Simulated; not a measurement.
The structure below was relaxed with Kohn–Sham DFT with the r2SCAN functional, run with PAW and 500 eV plane waves, no SOC, at P = 18 GPa.

```xyz
2
Lattice="0.0000 2.2013 2.2013 2.2013 0.0000 2.2013 2.2013 2.2013 0.0000" Properties=species:S:1:pos:R:3 pbc="T T T"
P      3.3020     3.3020     3.3020
B      0.0000     0.0000     0.0000
```

Task: Find the space group and the Wyckoff positions.

Result: Space group F-43m (No. 216); a = b = c = 4.403 Å, α = β = γ = 90.00°

| atom | site | symmetry | x | y | z |
|---|---|---|---|---|---|
| P | 4c | -43m | 0.2500 | 0.2500 | 0.2500 |
| B | 4a | -43m | 0.0000 | 0.0000 | 0.0000 |

In the axes of the cell given, P sits at ¾ ¾ ¾ (4d). The table uses axes turned by 90°, which put it at ¼ ¼ ¼ (4c). Both describe the same crystal.

Relaxations can't break the symmetry they start with, and stability was not tested. The cell may lie outside the range where this phase exists.
